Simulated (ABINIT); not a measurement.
## A short convergence ladder for CdSe (P3m1, 4 atoms in the cell)

```xyz
4
Lattice="2.1435 -3.7127 0.0000 2.1435 3.7127 0.0000 0.0000 0.0000 6.9890" Properties=species:S:1:pos:R:3 pbc="T T T"
Cd     2.1435    -1.2376     3.5445
Cd     2.1435     1.2376     0.0000
Se     2.1435    -1.2376     6.1223
Se     2.1435     1.2376     2.6279
```

Base method: PBEsol, PAW (JTH v2.0 PBE PAW, files made for PBE) (plane waves; ABINIT).

Base settings: pseudos = [Cd.GGA_PBE-JTH.xml, Se.GGA_PBE-JTH.xml]; ecut = 40 Ry; pawecutdg = 80 Ry; pawxcdev = 0; ixc = -116133; occopt = 3; tsmear = 0.00183747 Ha; ngkpt = 3 3 2; nshiftk = 1; shiftk = 0 0 0.

The count of work is k-points × plane waves × bands × iterations; it is no time. Core times come from one kind of shared machine, to one figure; runs under 30 s give none.

**The k-point mesh**

The second cell is the first with its lattice scaled by 0.98.

Only quantities that move along the ladder and can be compared are tabulated.

| ngkpt | free energy less the last step's (meV/atom) | energy of the compressed cell less the first (meV/atom) | pressure (GPa) | largest difference of a force vector from the last step's (eV/Å) | count of work / last | core time / last (rough) |
|---|---|---|---|---|---|---|
| 2 2 1 | 258.22 | 39.02 | 1.88 | 0.187 | 0.038 | 0.3 |
| 3 3 2 | 55.71 | 30.73 | 1.10 | 0.057 | 0.23 | 0.3 |
| 4 4 3 | 12.70 | 27.44 | 0.80 | 0.014 | 0.43 | 0.5 |
| 5 5 3 | 3.28 | 26.45 | 0.71 | 0.003 | 0.51 | 0.7 |
| 6 6 4 | 0.00 | 26.17 | 0.69 | 0.000 | 1.0 | 1 |

Coarsest ngkpt that holds the energy of the compressed cell less the first within 2 meV/atom of the last step, with all finer ones: 4 4 3, at 0.43 of the last step's count of work; the step before is off by 4.6 meV/atom.

Coarsest ngkpt that holds the pressure within 0.05 GPa of the last step, with all finer ones: 5 5 3; the step before is off by 0.11 GPa.

Coarsest ngkpt that holds the forces within 0.01 eV/Å of the last step, with all finer ones: 5 5 3; the step before is off by 0.014 eV/Å.

On the base run: the starting cell has typed, rounded lattice constants, without a prior relaxation at this level. Its lattice was rescaled by up to half a per cent. One atom was moved a little off its site on purpose. The potentials were made for another functional than the one used.
